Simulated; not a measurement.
# zincblende GaN (F-43m): a fit under biaxial stress in the (001) plane (tension)

Cell and atoms relaxed with PBEsol to each stress σ (compression positive); gaps by PBE with spin-orbit coupling, rigid bands (plane waves, PAW). Unloaded cell: a = 3.1806 Å, b = 3.1806 Å, c = 3.1806 Å, α = 60.00°, β = 60.00°, γ = 60.00°.

```tsv
σ (GPa)	strain along [100] (%)	gap (eV)
0	0	1.752
-8.00	3.50	1.363
-12.00	5.62	1.155
-16.00	8.01	0.941
```

### Question
Fit E_g = 1.752 eV + aσ + bσ² and ε = cσ + dσ² to the loaded rows by least squares.

### Answer
a = 0.0467 eV/GPa, b = -2.52e-04 eV/GPa²; c = -0.374 %/GPa, d = 0.00794 %/GPa².

### Question
One run was withheld, at σ = -4.00 GPa. Predict its gap and its strain along [100], then set them beside the run.

### Answer
E_g = 1.752 + (0.0467)(-4.00) + (-2.52e-04)(-4.00)² = 1.561 eV and ε = (-0.374)(-4.00) + (0.00794)(-4.00)² = 1.62 %. The run gave 1.562 eV and 1.64 %, misses of 0.001 eV and 0.02 percentage points.

Gaps are resolved to about 0.01 eV; third decimals are kept for the arithmetic. Every relaxation keeps the zincblende phase (space group I-4m2 under this load), so a transition, a distortion that breaks the symmetry or fracture can't show.

GaN (F-43m) is not the form stable at room temperature and pressure; it is a metastable, high-pressure, high- or low-temperature or hypothetical form.
